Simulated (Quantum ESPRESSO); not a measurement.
Output of a Quantum ESPRESSO run (abridged):

```
     Message from routine setup:
     using ibrav=0 with symmetry is DISCOURAGED, use correct ibrav instead
     G-vector sticks info
     --------------------
     sticks:   dense  smooth     PW     G-vecs:    dense   smooth      PW
     Sum         847     421    121                43607    15403    2611

     bravais-lattice index     =            0
     lattice parameter (alat)  =       5.5479  a.u.
     unit-cell volume          =     321.6225 (a.u.)^3
     number of atoms/cell      =            5
     number of atomic types    =            3
     number of electrons       =        57.00
     number of Kohn-Sham states=           35
     kinetic-energy cutoff     =      50.0000  Ry
     charge density cutoff     =     400.0000  Ry
     scf convergence threshold =      1.0E-11
     mixing beta               =       0.2000
     number of iterations used =            8  plain     mixing
     Exchange-correlation= SLA  PZ   NOGX NOGC
                           (   1   1   0   0   0   0   0)

     crystal axes: (cart. coord. in units of alat)
               a(1) = (   1.000000   0.000000   0.000000 )
               a(2) = (  -0.500000   0.866025   0.000000 )
               a(3) = (   0.000000   0.000000   2.174867 )

     reciprocal axes: (cart. coord. in units 2 pi/alat)
               b(1) = (  1.000000  0.577350 -0.000000 )
               b(2) = (  0.000000  1.154701  0.000000 )
               b(3) = (  0.000000 -0.000000  0.459798 )

     ./mn_lda_v1.5.uspp.F.UPF
     Pseudo is Ultrasoft + core correction, Zval = 15.0
     Using radial grid of  859 points,  6 beta functions with:
     Q(r) pseudized with  8 coefficients,  rinner =    0.950   0.950   0.950
                                                       0.950   0.950

     ./fe_lda_v1.5.uspp.F.UPF
     Pseudo is Ultrasoft + core correction, Zval = 16.0
     Using radial grid of  861 points,  6 beta functions with:
   [... lines left out ...]
     atomic species   magnetization
     Mn              0.267
     Fe              0.000
     N               0.000

     12 Sym. Ops., with inversion, found

   Cartesian axes

     site n.     atom                  positions (alat units)
         1        Mn     tau(   1) = (   0.0000000   0.0000000   1.0874335  )
         2        Fe     tau(   2) = (   0.5000000   0.2886751   0.3636378  )
         3        Fe     tau(   3) = (   0.0000000   0.5773503   1.8112292  )
         4        N      tau(   4) = (   0.5000000   0.2886751   1.5372177  )
         5        N      tau(   5) = (   0.0000000   0.5773503   0.6376493  )

     number of k points=    35  Fermi-Dirac smearing, width (Ry)=  0.0073
                       cart. coord. in units 2pi/alat
        k(    1) = (   0.0000000   0.0000000   0.0000000), wk =   0.0039062
        k(    2) = (   0.0000000   0.0000000   0.1149496), wk =   0.0078125
        k(    3) = (   0.0000000   0.0000000  -0.2298991), wk =   0.0039062
   [... 32 lines left out ...]

     Dense  grid:    43607 G-vectors     FFT dimensions: (  36,  36,  80)

     Smooth grid:    15403 G-vectors     FFT dimensions: (  25,  25,  60)

     Initial potential from superposition of free atoms

     starting charge      54.4999, renormalised to      57.0000
     Self-consistent Calculation

     iteration #  1     ecut=    50.00 Ry     beta= 0.20
     Davidson diagonalization with overlap
     ethr =  1.00E-02,  avg # of iterations =  2.5

     total energy              =    -745.97919745 Ry
     estimated scf accuracy    <      26.34590960 Ry

     total magnetization       =     0.17 Bohr mag/cell
     absolute magnetization    =     0.30 Bohr mag/cell

     iteration #  2     ecut=    50.00 Ry     beta= 0.20
     Davidson diagonalization with overlap
     ethr =  1.00E-02,  avg # of iterations =  5.0

     total energy              =    -749.11482336 Ry
     estimated scf accuracy    <      76.59411339 Ry

     total magnetization       =     0.33 Bohr mag/cell
     absolute magnetization    =     0.41 Bohr mag/cell

     iteration #  3     ecut=    50.00 Ry     beta= 0.20
     Davidson diagonalization with overlap
     ethr =  1.00E-02,  avg # of iterations =  4.2

     total energy              =    -752.10092744 Ry
     estimated scf accuracy    <       0.44271256 Ry

     total magnetization       =     2.70 Bohr mag/cell
     absolute magnetization    =     2.90 Bohr mag/cell

   [... 24 blocks of this kind left out ...]

     iteration # 28     ecut=    50.00 Ry     beta= 0.20
     Davidson diagonalization with overlap
     ethr =  1.00E-13,  avg # of iterations =  2.0

     total energy              =    -752.15407363 Ry
     estimated scf accuracy    <          2.4E-11 Ry

     total magnetization       =     2.78 Bohr mag/cell
     absolute magnetization    =     3.01 Bohr mag/cell

     iteration # 29     ecut=    50.00 Ry     beta= 0.20
     Davidson diagonalization with overlap
     ethr =  1.00E-13,  avg # of iterations =  1.0

     Magnetic moment per site  (integrated on atomic sphere of radius R)
     atom   1 (R=0.302)  charge= 12.5226  magn=  2.4098
     atom   2 (R=0.264)  charge= 12.9541  magn=  0.1223
     atom   3 (R=0.264)  charge= 12.9541  magn=  0.1223
     atom   4 (R=0.264)  charge=  3.9679  magn= -0.0344
     atom   5 (R=0.264)  charge=  3.9679  magn= -0.0344
     End of self-consistent calculation

 ------ SPIN UP ------------

          k = 0.0000 0.0000 0.0000 (  1947 PWs)   bands (ev):

   -69.9826 -69.9684 -63.9537 -36.5095 -36.5095 -36.4914 -36.4914 -36.3997
   -36.3150 -33.1432 -32.9917 -32.9917  -0.9668   0.0950   7.8527  10.4262
    10.4262  10.8487  11.1314  11.1314  13.4780  13.6394  13.6394  14.4016
    14.7053  14.7053  15.4009  15.4009  15.6914  15.6914  17.2149  17.7975
    18.4408  18.4408  19.5542

          k = 0.0000 0.0000 0.1149 (  1935 PWs)   bands (ev):

   -69.9826 -69.9684 -63.9537 -36.5095 -36.5095 -36.4914 -36.4914 -36.4007
   -36.3139 -33.1433 -32.9916 -32.9916  -0.9092   0.0143   8.0381  10.3720
    10.3720  10.5101  11.2190  11.2190  13.6538  13.6938  13.6938  14.3834
    14.6327  14.6327  15.0900  15.0900  15.9505  15.9505  17.2184  18.0919
    18.5734  18.5734  19.4752

   [... 33 blocks of this kind left out ...]

 ------ SPIN DOWN ----------

          k = 0.0000 0.0000 0.0000 (  1947 PWs)   bands (ev):

   -69.8242 -69.8099 -61.0876 -36.3616 -36.3616 -36.3435 -36.3435 -36.2393
   -36.1530 -30.3267 -30.2526 -30.2526  -0.9318   0.0996   8.0262  10.7127
    10.7127  10.8455  11.1600  11.1600  14.0190  14.6727  14.6727  15.7660
    15.8586  15.8586  16.0761  16.0761  16.9251  16.9251  17.2360  18.1348
    18.5077  18.5077  20.1025

          k = 0.0000 0.0000 0.1149 (  1935 PWs)   bands (ev):

   -69.8242 -69.8099 -61.0876 -36.3616 -36.3616 -36.3434 -36.3434 -36.2399
   -36.1524 -30.3267 -30.2526 -30.2526  -0.8737   0.0194   8.2217  10.5099
    10.6449  10.6449  11.2507  11.2507  14.2175  14.7874  14.7874  15.5736
    15.5736  15.6340  16.0222  16.0222  17.0591  17.0591  17.4950  18.2446
    18.6551  18.6551  20.0434

   [... 33 blocks of this kind left out ...]

     the Fermi energy is    16.4524 ev

!    total energy              =    -752.15407363 Ry
     estimated scf accuracy    <          6.9E-12 Ry
     smearing contrib. (-TS)   =      -0.01116790 Ry
     internal energy E=F+TS    =    -752.14290573 Ry

     The total energy is F=E-TS. E is the sum of the following terms:
     one-electron contribution =    -345.91533002 Ry
     hartree contribution      =     205.77500655 Ry
     xc contribution           =     -94.45989164 Ry
     ewald contribution        =    -517.54269061 Ry

     total magnetization       =     2.78 Bohr mag/cell
     absolute magnetization    =     3.01 Bohr mag/cell

     convergence has been achieved in  29 iterations

     Forces acting on atoms (cartesian axes, Ry/au):

     atom    1 type  1   force =     0.00000000   -0.00000000    0.00000000
     atom    2 type  2   force =     0.00000000    0.00000000    0.04038064
     atom    3 type  2   force =    -0.00000000    0.00000000   -0.04038064
     atom    4 type  3   force =    -0.00000000    0.00000000    0.01442753
     atom    5 type  3   force =     0.00000000    0.00000000   -0.01442753

     Total force =     0.060642     Total SCF correction =     0.000009

          total   stress  (Ry/bohr**3)                   (kbar)     P=     -287.75
  -0.00199439   0.00000000   0.00000000         -293.38        0.00        0.00
   0.00000000  -0.00199439   0.00000000            0.00     -293.38        0.00
   0.00000000   0.00000000  -0.00187949            0.00        0.00     -276.48

   JOB DONE.
```

Q: What input produced this log?

A: Other spellings and defaults could give the same log, and not every line can be read from it. The input that was run (DFT, LDA (PZ), plane waves, GBRV 1.5 ultrasoft (LDA) pseudopotentials):

```fortran
&CONTROL
    calculation = 'scf'
    prefix = 'Mn(FeN)2'
    outdir = './work'
    pseudo_dir = './'
    tprnfor = .true.
    tstress = .true.
/
&SYSTEM
    ibrav = 0
    nat = 5
    ntyp = 3
    ecutwfc = 50
    ecutrho = 400
    occupations = 'smearing'
    smearing = 'fermi-dirac'
    degauss = 0.0073499
    nspin = 2
    starting_magnetization(1) = 0.267
/
&ELECTRONS
    conv_thr = 1.0e-11
    mixing_beta = 0.2
/
ATOMIC_SPECIES
Mn    54.9380  mn_lda_v1.5.uspp.F.UPF
Fe    55.8450  fe_lda_v1.5.uspp.F.UPF
N     14.0070  n_lda_v1.2.uspp.F.UPF
ATOMIC_POSITIONS {angstrom}
Mn    0.000000000    0.000000000    3.192504500
Fe    1.467907932    0.847497039    1.067573505
Fe    0.000000000    1.694994079    5.317435495
N     1.467907932    0.847497039    4.512988211
N     0.000000000    1.694994079    1.872020789
K_POINTS {automatic}
8 8 4  0 0 0
CELL_PARAMETERS {bohr}
   5.547887934     0.000000000     0.000000000
  -2.773943967     4.804611888     0.000000000
   0.000000000     0.000000000    12.065918313
```

The starting cell comes from a database of computed structures (which also holds hypothetical and non-ambient phases and stackings), without a prior relaxation at this level. Its lattice was rescaled by a random factor within 2.5 % of one. Only Mn was given a starting moment. The two Fe atoms started at zero and ended with small moments parallel to Mn's; other magnetic states, which may lie lower, were not tried. With a pressure of about -29 GPa the cell is away from its equilibrium volume at this level. Forces in this geometry exceed 1 eV/Å.
